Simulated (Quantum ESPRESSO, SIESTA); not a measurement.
A SIESTA input for a self-consistent single point of TiN2 (I4/mcm, 6 atoms in the cell) (DFT, GGA PBEsol, numerical atomic orbitals TZP, PseudoDojo PBEsol standard norm-conserving potentials (rewritten from UPF to PSML)):

```
# files in the folder: Ti.psml N.psml (PseudoDojo PBEsol standard)
SystemName  TiN2
SystemLabel TiN2

NumberOfAtoms                6
NumberOfSpecies              2
%block ChemicalSpeciesLabel
  1 22 Ti
  2 7 N
%endblock ChemicalSpeciesLabel
LatticeConstant              1.0 Ang
%block LatticeVectors
    -2.130574000    2.130574000    2.608667000
     2.130574000   -2.130574000    2.608667000
     2.130574000    2.130574000   -2.608667000
%endblock LatticeVectors
AtomicCoordinatesFormat      Fractional
%block AtomicCoordinatesAndAtomicSpecies
     0.250000000    0.250000000    0.000000000  1
     0.750000000    0.750000000    0.000000000  1
     0.112520000    0.387480000    0.500000000  2
     0.887480000    0.612520000    0.500000000  2
     0.387480000    0.887480000    0.274960000  2
     0.612520000    0.112520000    0.725040000  2
%endblock AtomicCoordinatesAndAtomicSpecies

XC.functional                GGA
XC.authors                   PBEsol
PAO.BasisSize                TZP
PAO.EnergyShift              0.01 Ry
MeshCutoff                   400 Ry
%block kgrid.MonkhorstPack
    9   0   0  0.0
    0   9   0  0.0
    0   0   9  0.0
%endblock kgrid.MonkhorstPack
OccupationFunction           FD
ElectronicTemperature        0.1 eV

MaxSCFIterations             150
SCF.Mixer.Method             Pulay
SCF.Mixer.Weight             0.1
SCF.Mixer.History            6
SCF.DM.Tolerance             1.0E-04
Diag.ParallelOverK           true
WriteForces                  true
Charge.Mulliken              end
```

**Question.** Write the same calculation as an input for Quantum ESPRESSO.

**Answer.** One input that does it (others would too):

```fortran
&control
   calculation = 'scf',
   prefix = 'tin2',
   outdir = './work',
   pseudo_dir = './',
   tprnfor = .true.,
   tstress = .true.,
/
&system
   ibrav = 7,
   celldm(1) = 8.0524026965,
   celldm(3) = 1.224396336386,
   nat = 6,
   ntyp = 2,
   ecutwfc = 85,
   occupations = 'smearing',
   smearing = 'fd',
   degauss = 0.0073499,
/
&electrons
   conv_thr = 1.0d-9,
   mixing_beta = 0.4,
/
ATOMIC_SPECIES
Ti    47.8670  Ti.upf
N     14.0070  N.upf
ATOMIC_POSITIONS crystal
Ti    0.0000000000    0.2500000000    0.2500000000
Ti    0.0000000000    0.7500000000    0.7500000000
N    -0.5000000000    0.3874800000    0.1125200000
N    -0.5000000000    0.6125200000    0.8874800000
N    -0.2749600000    0.8874800000    0.3874800000
N    -0.7250400000    0.1125200000    0.6125200000
K_POINTS automatic
9 9 9  0 0 0
```

Basis settings and potentials, where a program has them, do not carry over. This input uses DFT, PBEsol, plane waves, PseudoDojo standard norm-conserving (PBESOL) pseudopotentials.

The starting cell comes from a database of computed structures (which also holds hypothetical and non-ambient phases and stackings), without a prior relaxation at this level. For this run, on top of that: lattice scaled by 0.98.
